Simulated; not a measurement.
Consider Ta vacancy in TaRh3 (Pm-3m), neutral cell. The step: one Rh neighbour of the other sublattice jumps into the vacancy and becomes an antisite; the atom moves 2.66 Å along (0.00, 0.48, -0.48) of the unit cell; from a vacant Ta site with 12 nearest neighbours to a vacant Rh site with 12 nearest neighbours, Rh on the Ta site 2.75 Å away; the moving atom starts with neighbours 8 Rh at 2.75; 3 Ta at 2.75 Å and ends with 4 Rh at 2.68, 2 Rh at 2.73, 4 Rh at 2.78, Rh at 2.85 Å. A PBE band (plane-wave PAW, a 2×2×2 k-point mesh shifted by half a step, 32 host sites, 22 SCF runs with any check of the saddle's order, static, no finite-size correction) gives a forward barrier of 1.99 eV. The saddle point's order was not checked, and it lies on a symmetry element of the cell, where a band can be held. Forms of the defect that were not tried may lie lower.

Single points at the band's start and saddle point can refine it. Rough cost of one point, in units of the band's mean SCF on the same machine:

```csv
Level,Cost of one point
"PBE, a 4×4×4 k-point mesh shifted by half a step",about 6
"r2SCAN at 500 eV, a 2×2×2 k-point mesh shifted by half a step",about 3
```

Problem. Which of these move the barrier by more than 0.1 eV, and how far does each move it?

Solution. PBE, a 4×4×4 k-point mesh shifted by half a step: +0.33 eV; r2SCAN at 500 eV, a 2×2×2 k-point mesh shifted by half a step: +0.05 eV. Each functional is compared with PBE at the same k-points.

The program is a first-principles code.
